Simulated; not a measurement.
1T (CdI2-type) MgBr2, treated with PBE0-D4 (plane waves, PAW).

Run with plane-wave cutoff 500 eV, 6×6×4 k mesh (along the axes of the cell as run), gaussian smearing 0.02 eV, scalar-relativistic PAW data made under PBE.

Computed at the level's own relaxed cell.

**Question.** Estimate the volume per atom, lattice constant a and lattice parameter c that the calculation returns.

**Answer.** 
volume per atom: 26.24 Å³/atom
lattice constant a: 3.806 Å
lattice parameter c: 6.274 Å

Static lattice: no zero-point or thermal effects.

The program is a first-principles code.
